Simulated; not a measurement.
Electronic density of states of amorphous In₉Ga₉Zn₉O₃₆H, density 5.87 g/cm³, on a 2×2×2 Γ-centred mesh with a Gaussian width of 0.1 eV; energies count from the Fermi level. Cell and mesh are small, so fine structure isn't converged. The small peak at -1.40 eV is the bottom of the conduction band at Γ, and the peak at the Fermi level comes from the same dispersive band at other k-points. The empty stretch between them is an artefact of the coarse mesh, not a gap; a dense mesh would fill it, and could shift the Fermi level within the band. All values below come from PBE, scalar-relativistic without spin-orbit coupling (plane waves to 420 eV, PAW). Sampling: a 2×2×2 Γ-centred mesh; Fermi-Dirac width 0.02 eV; collinear spin, started from a total moment of 1 μB (the moments died out). The usual formal charges leave 1 electrons over, so the level spacing at the Fermi energy parts defect or band states and needn't be the band gap. The spare electron fills the bottom of the conduction band, and the levels at the Fermi energy are partly filled.

The cell was made by melting and quenching with the CHGNet potential and then relaxed with DFT. O atoms were pushed apart under 1.9 Å during the dynamics, to hinder bonds among them. The hot cell started wider than the set density and was brought back towards it in steps. It is the lowest in DFT energy of 4 quenches. It is a model cell: composition and starting density were chosen by hand, and all elements were melted together. No dispersion term was used. Its density started from a set value of 5.87 and ended at 5.87 g/cm³. The quench (nominally 440 K/ps over its main leg) was far faster than any real one, so the model tends to hold more defects than a real film. Values belong to this one cell and scatter from quench to quench. The volume was held where the preparation left it, at a PBE pressure of -0.9 GPa (tension). Stress components on the final sampling reach 2.0 GPa.

(E - EF (eV), states/(eV atom)): (-12.00, 0.00); (-11.90, 0.00); (-11.80, 0.00); (-11.70, 0.00); (-11.60, 0.00); (-11.50, 0.00); (-11.40, 0.00); (-11.30, 0.00); (-11.20, 0.00); (-11.10, 0.00); (-11.00, 0.00); (-10.90, 0.00); (-10.80, 0.00); (-10.70, 0.00); (-10.60, 0.00); (-10.50, 0.00); (-10.40, 0.00); (-10.30, 0.00); (-10.20, 0.00); (-10.10, 0.00); (-10.00, 0.00); (-9.90, 0.00); (-9.80, 0.00); (-9.70, 0.00); (-9.60, 0.00); (-9.50, 0.00); (-9.40, 0.00); (-9.30, 0.00); (-9.20, 0.00); (-9.10, 0.00); (-9.00, 0.00); (-8.90, 0.00); (-8.80, 0.02); (-8.70, 0.11); (-8.60, 0.22); (-8.50, 0.19); (-8.40, 0.20); (-8.30, 0.32); (-8.20, 0.41); (-8.10, 0.39); (-8.00, 0.35); (-7.90, 0.41); (-7.80, 0.51); (-7.70, 0.58); (-7.60, 0.61); (-7.50, 0.63); (-7.40, 0.71); (-7.30, 0.84); (-7.20, 1.03); (-7.10, 1.16); (-7.00, 1.21); (-6.90, 1.33); (-6.80, 1.40); (-6.70, 1.39); (-6.60, 1.31); (-6.50, 1.14); (-6.40, 1.01); (-6.30, 0.87); (-6.20, 0.78); (-6.10, 0.66); (-6.00, 0.63); (-5.90, 0.65); (-5.80, 0.69); (-5.70, 0.65); (-5.60, 0.61); (-5.50, 0.61); (-5.40, 0.62); (-5.30, 0.59); (-5.20, 0.60); (-5.10, 0.62); (-5.00, 0.60); (-4.90, 0.56); (-4.80, 0.59); (-4.70, 0.58); (-4.60, 0.63); (-4.50, 0.68); (-4.40, 0.64); (-4.30, 0.69); (-4.20, 0.74); (-4.10, 0.72); (-4.00, 0.75); (-3.90, 0.76); (-3.80, 0.75); (-3.70, 0.75); (-3.60, 0.76); (-3.50, 0.74); (-3.40, 0.76); (-3.30, 0.87); (-3.20, 0.87); (-3.10, 0.90); (-3.00, 0.91); (-2.90, 0.90); (-2.80, 0.92); (-2.70, 0.93); (-2.60, 0.89); (-2.50, 0.76); (-2.40, 0.63); (-2.30, 0.52); (-2.20, 0.38); (-2.10, 0.26); (-2.00, 0.20); (-1.90, 0.07); (-1.80, 0.01); (-1.70, 0.00); (-1.60, 0.00); (-1.50, 0.01); (-1.40, 0.02); (-1.30, 0.01); (-1.20, 0.00); (-1.10, 0.00); (-1.00, 0.00); (-0.90, 0.00); (-0.80, 0.00); (-0.70, 0.00); (-0.60, 0.00); (-0.50, 0.00); (-0.40, 0.00); (-0.30, 0.00); (-0.20, 0.01); (-0.10, 0.06); (0.00, 0.09); (0.10, 0.06); (0.20, 0.01); (0.30, 0.00); (0.40, 0.01); (0.50, 0.06); (0.60, 0.08); (0.70, 0.08); (0.80, 0.10); (0.90, 0.08); (1.00, 0.10); (1.10, 0.06); (1.20, 0.02); (1.30, 0.02); (1.40, 0.07); (1.50, 0.09); (1.60, 0.10); (1.70, 0.11); (1.80, 0.09); (1.90, 0.14); (2.00, 0.18); (2.10, 0.21); (2.20, 0.22); (2.30, 0.24); (2.40, 0.25); (2.50, 0.21); (2.60, 0.21); (2.70, 0.21); (2.80, 0.21); (2.90, 0.30); (3.00, 0.33); (3.10, 0.26); (3.20, 0.27); (3.30, 0.30); (3.40, 0.33); (3.50, 0.30); (3.60, 0.26); (3.70, 0.26); (3.80, 0.34); (3.90, 0.32); (4.00, 0.31); (4.10, 0.30); (4.20, 0.31); (4.30, 0.37); (4.40, 0.32); (4.50, 0.28); (4.60, 0.28); (4.70, 0.30); (4.80, 0.31); (4.90, 0.30); (5.00, 0.32); (5.10, 0.30); (5.20, 0.31); (5.30, 0.34); (5.40, 0.32); (5.50, 0.25); (5.60, 0.30); (5.70, 0.31); (5.80, 0.31); (5.90, 0.31); (6.00, 0.31); (6.10, 0.32); (6.20, 0.31); (6.30, 0.26)
